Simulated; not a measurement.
Starting geometry of a relaxation of a model of amorphous C52W6, as a machine-learned potential (CHGNet) left it. It is a model cell: composition and starting density were chosen by hand, and all elements were melted together.

```yaml
crystal:
  lattice:
    - [8.80674, 0.00000, 0.00000]
    - [0.00000, 8.80674, 0.00000]
    - [0.00000, 0.00000, 8.80674]
  atoms:
    - { symbol: C, position: [0.50700, 0.69619, 0.69200] }
    - { symbol: C, position: [0.61152, 0.07906, 0.85474] }
    - { symbol: C, position: [0.83264, 0.85579, 0.40247] }
    - { symbol: C, position: [0.45958, 0.43156, 0.78998] }
    - { symbol: C, position: [0.58247, 0.22668, 0.93094] }
    - { symbol: C, position: [0.03633, 0.17510, 0.26577] }
    - { symbol: C, position: [0.60093, 0.35693, 0.83286] }
    - { symbol: C, position: [0.77546, 0.57972, 0.38777] }
    - { symbol: C, position: [0.46589, 0.24673, 0.04679] }
    - { symbol: C, position: [0.07146, 0.68104, 0.20386] }
    - { symbol: C, position: [0.40440, 0.81183, 0.01968] }
    - { symbol: C, position: [0.97057, 0.82664, 0.48958] }
    - { symbol: C, position: [0.67181, 0.67705, 0.72310] }
    - { symbol: C, position: [0.41966, 0.56158, 0.69871] }
    - { symbol: C, position: [0.61173, 0.18591, 0.29433] }
    - { symbol: C, position: [0.32288, 0.38199, 0.85621] }
    - { symbol: C, position: [0.04537, 0.36156, 0.00764] }
    - { symbol: C, position: [0.75144, 0.55107, 0.66188] }
    - { symbol: C, position: [0.47346, 0.21409, 0.20042] }
    - { symbol: C, position: [0.18443, 0.30261, 0.07975] }
    - { symbol: C, position: [0.35932, 0.83949, 0.87871] }
    - { symbol: C, position: [0.91242, 0.21088, 0.61384] }
    - { symbol: C, position: [0.76701, 0.14121, 0.26330] }
    - { symbol: C, position: [0.99344, 0.04809, 0.35072] }
    - { symbol: C, position: [0.75006, 0.68153, 0.03019] }
    - { symbol: C, position: [0.18570, 0.22950, 0.22307] }
    - { symbol: C, position: [0.64635, 0.77230, 0.11039] }
    - { symbol: C, position: [0.33859, 0.20879, 0.29038] }
    - { symbol: C, position: [0.15523, 0.06948, 0.56632] }
    - { symbol: C, position: [0.74446, 0.48035, 0.50925] }
    - { symbol: C, position: [0.44746, 0.80589, 0.29435] }
    - { symbol: C, position: [0.60055, 0.77725, 0.26499] }
    - { symbol: C, position: [0.72724, 0.73992, 0.37119] }
    - { symbol: C, position: [0.56633, 0.06865, 0.70377] }
    - { symbol: C, position: [0.06292, 0.20448, 0.60443] }
    - { symbol: C, position: [0.41190, 0.83947, 0.71927] }
    - { symbol: C, position: [0.25599, 0.56117, 0.67917] }
    - { symbol: C, position: [0.34194, 0.79914, 0.17370] }
    - { symbol: C, position: [0.43673, 0.98852, 0.64027] }
    - { symbol: C, position: [0.89532, 0.22965, 0.19915] }
    - { symbol: C, position: [0.32206, 0.30729, 0.99524] }
    - { symbol: C, position: [0.19561, 0.76067, 0.23021] }
    - { symbol: C, position: [0.32337, 0.07691, 0.55281] }
    - { symbol: C, position: [0.55767, 0.18653, 0.44464] }
    - { symbol: C, position: [0.04727, 0.44035, 0.86104] }
    - { symbol: C, position: [0.02260, 0.68613, 0.55643] }
    - { symbol: C, position: [0.19411, 0.45517, 0.78781] }
    - { symbol: C, position: [0.39572, 0.17282, 0.44275] }
    - { symbol: C, position: [0.17673, 0.67550, 0.58934] }
    - { symbol: C, position: [0.89925, 0.33982, 0.07904] }
    - { symbol: C, position: [0.07309, 0.95942, 0.46523] }
    - { symbol: C, position: [0.84091, 0.01063, 0.33868] }
    - { symbol: W, position: [0.69635, 0.26957, 0.62190] }
    - { symbol: W, position: [0.80577, 0.48737, 0.88482] }
    - { symbol: W, position: [0.61375, 0.83716, 0.88432] }
    - { symbol: W, position: [0.28458, 0.84223, 0.46410] }
    - { symbol: W, position: [0.97496, 0.45552, 0.63221] }
    - { symbol: W, position: [0.88576, 0.56311, 0.18384] }
```

These are PBE, scalar-relativistic without spin-orbit coupling (plane waves to 420 eV, PAW) values and carry that method's errors. Sampling: one k-point at (1/4, 1/4, 1/4); Fermi-Dirac width 0.05 eV; no spin polarisation. The cell is held.

Bonds are counted up to C-C 1.72 Å, C-W 2.86 Å, W-W 3.58 Å.

Question: What does the relaxation do?

Answer: The energy falls by 82 meV/atom in 33 steps, and the largest force component goes from 3.08 to 0.025 eV/Å. Self-consistency was reached. Stress components of up to 4.8 GPa stay. Mean coordination at one set of cut-offs (metal atoms count anions alone where O, N, F or Cl are present): C 3.48 to 3.37, W 9.83 to 8.83. A later run seeded with moments lost them.

Question: Which 6 atoms move most, and how (Å, apart from the cell's own change and a common shift)?

Answer: 
| atom | dx | dy | dz |
|---|---|---|---|
| C36 | -0.48 | 0.68 | 0.35 |
| W56 | 0.46 | 0.12 | 0.45 |
| C39 | -0.14 | 0.50 | 0.36 |
| C1 | -0.26 | -0.02 | -0.57 |
| C13 | -0.43 | 0.34 | -0.13 |
| W57 | -0.34 | 0.35 | 0.18 |
